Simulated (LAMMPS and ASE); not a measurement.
Interatomic potentials scored against PBE on 6 thermal frames of Ge melt or glass, 64 atoms, from CHGNet MD at 1090 K and 0 GPa (started from the melt; by its diffusion the run was liquid).

Reference: DFT, PBE, plane waves, the unnamed code's soft norm-conserving pseudopotentials, run with the unnamed code at one k-point, whose own sampling error enters the misses (most for metals); rms force 0.72 eV/Å, static pressure 1.0 GPa, which carries the basis error of a finite cutoff. Potentials ran in LAMMPS and ASE. The frames were drawn by MD with CHGNet 0.3.0, so they lie where that potential goes, which can favour it. The MPtrj networks were trained on PBE and PBE+U, and their training set holds relaxations of crystals, many of these compositions among them. Potentials trained on another functional, or fitted to measurement, also carry the gap between that and the reference.

- SNAP Ge_Zuo_JPCA2020.quadratic.snap: classical MD, LAMMPS pair style snap, file Ge_Zuo_JPCA2020.quadratic.snap
- fitted Lennard-Jones: Lennard-Jones 12-6 pair potential, with sigma and epsilon fitted to these very forces
- SiCGe.tersoff-Si(D)-Ge: classical MD, LAMMPS pair style tersoff, file SiCGe.tersoff (SiCGe.tersoff-Si(D)-Ge)
- CHGNet r2SCAN: CHGNet transfer-learned on r2SCAN data
- SNAP Ge_Zuo_JPCA2020.snap: classical MD, LAMMPS pair style snap, file Ge_Zuo_JPCA2020.snap
- SevenNet-0: SevenNet-0, trained on MPtrj
- SevenNet-l3i5: SevenNet-l3i5, trained on MPtrj
- Ge.tersoff: classical MD, LAMMPS pair style tersoff, file Ge.tersoff
- CHGNet 0.3.0: CHGNet 0.3.0, trained on MPtrj (PBE and PBE+U)

Order SNAP Ge_Zuo_JPCA2020.quadratic.snap, fitted Lennard-Jones, SiCGe.tersoff-Si(D)-Ge, CHGNet r2SCAN, SNAP Ge_Zuo_JPCA2020.snap by force error, lowest first.

fitted Lennard-Jones (0.26 eV/Å), SNAP Ge_Zuo_JPCA2020.quadratic.snap (0.29 eV/Å), SNAP Ge_Zuo_JPCA2020.snap (0.41 eV/Å), CHGNet r2SCAN (0.59 eV/Å), SiCGe.tersoff-Si(D)-Ge (2.0 eV/Å)
